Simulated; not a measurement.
Reference: ZnS (F-43m), r2SCAN with spin-orbit coupling, rigid bands (plane waves, PAW); axes and stresses refer to this cell.

```xyz
2
Lattice="0.0000 2.6783 2.6783 2.6783 0.0000 2.6783 2.6783 2.6783 0.0000" Properties=species:S:1:pos:R:3 pbc="T T T"
Zn     0.0000     0.0000     0.0000
S      1.3391     1.3391     1.3391
```

The band gap comes out as 2.77 eV. The Seebeck coefficient, n-type 1e19 cm⁻³ is -117 μV/K and the Seebeck coefficient, p-type 1e19 cm⁻³ is 386 μV/K.

Question: Change: biaxial stress in (001) of -3 GPa (compression positive). What happens to band gap, Seebeck coefficient, n-type 1e19 cm⁻³, Seebeck coefficient, p-type 1e19 cm⁻³?

Answer: band gap decreases to 2.49 eV; Seebeck coefficient, n-type 1e19 cm⁻³ moves little, to -115 μV/K; Seebeck coefficient, p-type 1e19 cm⁻³ shrinks to 254 μV/K.

Question: Change: biaxial stress in (111) of -1 GPa (compression positive). What happens to band gap, Seebeck coefficient, n-type 1e19 cm⁻³, Seebeck coefficient, p-type 1e19 cm⁻³?

Answer: band gap moves little, to 2.70 eV; Seebeck coefficient, n-type 1e19 cm⁻³ moves little, to -117 μV/K; Seebeck coefficient, p-type 1e19 cm⁻³ shrinks to 361 μV/K.

Question: Change: biaxial stress in (111) of 1 GPa (compression positive). What happens to band gap, Seebeck coefficient, n-type 1e19 cm⁻³, Seebeck coefficient, p-type 1e19 cm⁻³?

Answer: band gap moves little, to 2.79 eV; Seebeck coefficient, n-type 1e19 cm⁻³ moves little, to -118 μV/K; Seebeck coefficient, p-type 1e19 cm⁻³ decreases to 368 μV/K.

Question: Change: hydrostatic pressure of 4 GPa (compression positive). What happens to band gap, Seebeck coefficient, n-type 1e19 cm⁻³, Seebeck coefficient, p-type 1e19 cm⁻³?

Answer: band gap goes up to 2.99 eV; Seebeck coefficient, n-type 1e19 cm⁻³ moves little, to -121 μV/K; Seebeck coefficient, p-type 1e19 cm⁻³ moves little, to 381 μV/K.

Question: Change: uniaxial stress along [110] of 3 GPa (compression positive). What happens to band gap, Seebeck coefficient, n-type 1e19 cm⁻³, Seebeck coefficient, p-type 1e19 cm⁻³?

Answer: band gap decreases to 2.68 eV; Seebeck coefficient, n-type 1e19 cm⁻³ moves little, to -118 μV/K; Seebeck coefficient, p-type 1e19 cm⁻³ falls to 281 μV/K.

Question: Change: uniaxial stress along [111] of -3 GPa (compression positive). What happens to band gap, Seebeck coefficient, n-type 1e19 cm⁻³, Seebeck coefficient, p-type 1e19 cm⁻³?

Answer: band gap decreases to 2.63 eV; Seebeck coefficient, n-type 1e19 cm⁻³ moves little, to -117 μV/K; Seebeck coefficient, p-type 1e19 cm⁻³ drops to 349 μV/K.

Seebeck coefficients are for the stated density at 300 K, with one relaxation time for all states and whether or not that doping can be reached. Stresses and pressures are the targets of the relaxation.  The structure type is held under load, also where the real crystal would transform.
